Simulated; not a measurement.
The parent structure is SiS$_{2}$ (space group Ibam, No. 72; relaxed with PBE to a = 6.366 Å, b = 11.127 Å, c = 5.593 Å; made of chains).

The other end (x = 1) is CS2 (space group Ibam, No. 72; a hypothetical phase, not in the database extracts checked; made of chains): 26.05 Å³/atom, gap 1.74 eV; under ambient conditions CS2 consists of separate molecules, not of such chains.

Method: Kohn–Sham DFT with the PBE functional, run with PAW and 420 eV plane waves, spin-orbit coupling left out.

Now apply this change: C replaces 75.0 % of the Si, ordered in a cell of 12 atoms (starting symmetry C2) and fully relaxed.

Starting cell:

```xyz
12
Lattice="-3.0053 5.2531 2.6403 -3.0053 -5.2531 2.6403 6.0106 0.0000 5.2807" Properties=species:S:1:pos:R:3 pbc="T T T"
S     -1.0910    -1.0885     5.2807
S      1.9143     4.1646     7.9210
S      1.0910    -1.0885     2.6403
S      1.0910    -1.0885     7.9210
S     -1.0910     1.0885     2.6403
S     -1.0910     1.0885     7.9210
S     -1.9143    -4.1646     2.6403
S      1.0910     1.0885     5.2807
C      0.0000     0.0000     3.9605
C      0.0000     0.0000     9.2412
C      0.0000     0.0000     1.3202
Si     0.0000     0.0000     6.6009
```

Task: What happens to the mixing energy?

Result: The mixing energy amounts to +39 meV/atom (against SiS2 and the hypothetical chain form of CS2, not molecular CS2).

Task: Estimate the effect on the gap character.

Result: The gap character (in this cell's own zone, which can be folded) comes out as indirect on a 6 × 6 × 4 k-mesh, from L₂ to a point away from the labelled ones.

Each cell is one ordered arrangement of few atoms, which overstates ordering effects compared with a random alloy. Whether these cells are dynamically stable was not tested. No dispersion term is included, though the crystal is made of layers, chains or molecules, so its spacings can come out too wide. k-point labels follow each cell's own Brillouin zone.
